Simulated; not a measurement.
```yaml
crystal:
  lattice:
    - [-0.00887, 8.55632, 8.55927]
    - [8.55923, -0.00950, 8.55990]
    - [8.56039, 8.55811, -0.01067]
  atoms:
    - { symbol: In, position: [0.99791, 0.99835, 0.00577] }
    - { symbol: Ga, position: [0.99875, 0.00478, 0.33289] }
    - { symbol: In, position: [0.99981, 0.99898, 0.66297] }
    - { symbol: Ga, position: [0.99662, 0.33321, 0.00741] }
    - { symbol: Ga, position: [0.99771, 0.33335, 0.32979] }
    - { symbol: In, position: [0.99511, 0.33339, 0.66974] }
    - { symbol: Ga, position: [0.00530, 0.65875, 0.00265] }
    - { symbol: In, position: [0.00017, 0.66854, 0.33044] }
    - { symbol: In, position: [0.00239, 0.66862, 0.66643] }
    - { symbol: In, position: [0.33192, 0.99995, 0.00282] }
    - { symbol: Ga, position: [0.33354, 0.99874, 0.33186] }
    - { symbol: In, position: [0.33848, 0.99496, 0.66443] }
    - { symbol: Ga, position: [0.33169, 0.33731, 0.00016] }
    - { symbol: In, position: [0.33621, 0.33335, 0.32908] }
    - { symbol: In, position: [0.33592, 0.33591, 0.66657] }
    - { symbol: Ga, position: [0.33345, 0.66096, 0.00023] }
    - { symbol: Ga, position: [0.33579, 0.66971, 0.33175] }
    - { symbol: Ga, position: [0.33565, 0.66382, 0.66728] }
    - { symbol: In, position: [0.66555, 0.00136, 0.00074] }
    - { symbol: Ga, position: [0.66546, 0.00231, 0.33310] }
    - { symbol: Ga, position: [0.66885, 0.00589, 0.65837] }
    - { symbol: Ga, position: [0.66420, 0.33263, 0.00280] }
    - { symbol: Ga, position: [0.66974, 0.33271, 0.33285] }
    - { symbol: Ga, position: [0.66406, 0.33538, 0.66491] }
    - { symbol: In, position: [0.66670, 0.66409, 0.00272] }
    - { symbol: Ga, position: [0.66560, 0.66552, 0.33403] }
    - { symbol: In, position: [0.66403, 0.66634, 0.66642] }
    - { symbol: P, position: [0.07477, 0.09210, 0.09223] }
    - { symbol: P, position: [0.08753, 0.08796, 0.40438] }
    - { symbol: P, position: [0.08418, 0.08109, 0.75141] }
    - { symbol: P, position: [0.08363, 0.41544, 0.08417] }
    - { symbol: P, position: [0.07826, 0.41168, 0.41327] }
    - { symbol: P, position: [0.07798, 0.41177, 0.76519] }
    - { symbol: P, position: [0.09260, 0.74022, 0.07512] }
    - { symbol: P, position: [0.09204, 0.75974, 0.40774] }
    - { symbol: P, position: [0.09290, 0.74064, 0.75947] }
    - { symbol: P, position: [0.40841, 0.09297, 0.09063] }
    - { symbol: P, position: [0.42423, 0.07512, 0.40812] }
    - { symbol: P, position: [0.42968, 0.07949, 0.74499] }
    - { symbol: P, position: [0.42080, 0.41981, 0.07207] }
    - { symbol: P, position: [0.42483, 0.42610, 0.40801] }
    - { symbol: P, position: [0.42054, 0.42066, 0.75449] }
    - { symbol: P, position: [0.40805, 0.74161, 0.09010] }
    - { symbol: P, position: [0.41718, 0.75039, 0.41602] }
    - { symbol: P, position: [0.40875, 0.74018, 0.75902] }
    - { symbol: P, position: [0.74104, 0.09173, 0.09229] }
    - { symbol: P, position: [0.75020, 0.08462, 0.41481] }
    - { symbol: P, position: [0.74133, 0.09257, 0.74076] }
    - { symbol: P, position: [0.75301, 0.40512, 0.08770] }
    - { symbol: P, position: [0.74961, 0.41727, 0.41665] }
    - { symbol: P, position: [0.74007, 0.40764, 0.75984] }
    - { symbol: P, position: [0.76027, 0.74137, 0.09081] }
    - { symbol: P, position: [0.74172, 0.75902, 0.40801] }
    - { symbol: P, position: [0.74580, 0.76476, 0.74450] }
```

The mixing enthalpy is taken against the end members in the zinc blende type, relaxed in the same cell and mesh.

Level of theory: PBE (plane waves to 420 eV, PAW). No spin–orbit coupling; PBE gaps are too small against experiment. Its k-point mesh 2×2×2 shifted by 0.5, 0.5, 0.5, Fermi–Dirac width 0.01 eV.

Task: Give the composition and order of this alloy cell, and its volume, bond lengths, mixing enthalpy and gap.

Result: A 54-atom cell of (Ga,In)P started in the zinc blende structure, site fractions Ga 0.556, In 0.444, short-range order 0.00 among the nearest mixed sites of the first mixed sublattice (0 is random, a negative value favours unlike neighbours), space group P1 at the end.
The volume per atom is 23.26 Å³, the Ga–P bonds (within 1.22 times the sum of covalent radii) is 2.416 Å on average, from 2.367 to 2.486 (60) and the In–P bonds (within 1.22 times the sum of covalent radii) is 2.547 Å on average, from 2.496 to 2.575 (48). The mixing enthalpy per site of the mixed sublattice comes out as 52 meV and the departure of the mean lattice parameter from Vegard's line is under 0.15 %, inside the noise of the relaxations. The PBE gap over the mesh and listed points off it is 0.81 eV.
